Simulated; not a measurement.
The boundary is one mirror-built cell; no search for the lowest one was made.

```yaml
junction: mirror twin boundary on (112) in Ru (P6_3/mmc), in-plane lattice of the filed cell
cell_area: 23.71 Å²
transmission_a_spin: 3.132
channels_of_the_lower_lead: 5.172
channels_of_the_upper_lead: 5.169
```

Method: PBE (plane waves, PAW).

Work out the resistance-area product that the junction adds between diffusive leads.

AR = A (h/2e²)[1/T − 1/(2N₁) − 1/(2N₂)] = 23.71 × 10⁻²⁰ m² × 12906 Ω × 0.126 = 0.39 × 10⁻¹⁵ Ω m².
